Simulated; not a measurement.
This concerns the energy of configuration A over configuration B. The value is E(A) − E(B).

Cell A: a stack of composition Ni6C2 built on Ni (fcc, Fm-3m) (111), with 6 atoms on that crystal's sites, 8 atoms, hexagonal cell of 2.46 Å (5.2 Å²), symmetry P3m1, 12.2 Å thick under 16 Å of vacuum, in-plane vectors held at the crystal's, which may strain the added film; planes from bottom to top: Ni × 6 | C2, its two faces unlike (dipole correction applied); spin state with PBE: parallel moments, net moment 3.7 μB a cell, k-point mesh 21×21×1.
```xyz
8
Lattice="2.4607 0.0000 0.0000 1.2303 2.1310 0.0000 0.0000 0.0000 28.1219" Properties=species:S:1:pos:R:3 pbc="T T T"
Ni     1.2303     0.7103     7.9775
Ni     2.4607     1.4207     9.9842
Ni     0.0000     0.0000    11.9947
Ni     1.2303     0.7103    14.0065
Ni     2.4607     1.4207    16.0108
Ni     0.0000     0.0000    18.0163
C      0.0000     0.0000    20.1928
C      1.2303     0.7103    20.1981
```

Cell B: a stack of composition Ni6C2 built on Ni (fcc, Fm-3m) (111), with 6 atoms on that crystal's sites, 8 atoms, hexagonal cell of 2.46 Å (5.2 Å²), symmetry P3m1, 13.1 Å thick under 16 Å of vacuum, in-plane vectors held at the crystal's, which may strain the added film; planes from bottom to top: Ni × 6 | C2, its two faces unlike (dipole correction applied); spin state with PBE: parallel moments, net moment 3.8 μB a cell, k-point mesh 21×21×1.
```xyz
8
Lattice="2.4607 0.0000 0.0000 1.2303 2.1310 0.0000 0.0000 0.0000 29.3082" Properties=species:S:1:pos:R:3 pbc="T T T"
Ni     1.2303     0.7103     8.0463
Ni     2.4607     1.4207    10.0537
Ni     0.0000     0.0000    12.0651
Ni     1.2303     0.7103    14.0769
Ni     2.4607     1.4207    16.0862
Ni     0.0000     0.0000    18.0904
C      0.0000     0.0000    21.1667
C      1.2303     0.7103    21.1684
```

Plane-wave PAW calculations with the program, its default PAW set, cutoff 420 eV. The structures are at rest with PBE+D3(BJ), within the held lattices; other levels are single points on them. Neutral cells; Fermi-Dirac smearing of at most 0.10 eV in the solids, energies taken to zero width. The lattices are those relaxed with PBE+D3(BJ) or held as stated, so at other levels the solids can be strained, which adds to the spread. A dispersion term (D3(BJ), or D4 for r2SCAN) was computed beside these levels and is taken off wherever the name lacks it. Static lattices, no vibrational contributions. The structures are the rest points that the relaxations reached, not proven lowest. Spin states are those reached from the starting moments, not proven ground states. No correction for cell size. Cell A has symmetry P3m1 and got no random move, so less symmetric positions, which may lie lower, weren't tried. Cell B has symmetry P3m1 and got no random move, so less symmetric positions, which may lie lower, weren't tried.

Levels: PBE, PBE+D3(BJ), LDA, PBEsol, RPBE.

Problem. Which lies lower at each level?

Solution. B: PBE (0.07), RPBE (0.15); too close to call: PBE+D3(BJ) (0.03); A: LDA (-0.18), PBEsol (-0.10) (values in eV; within 0.05 eV of zero counts as too close to call). The levels span 0.33 eV, from LDA (-0.18) to RPBE (0.15). They disagree on the sign.
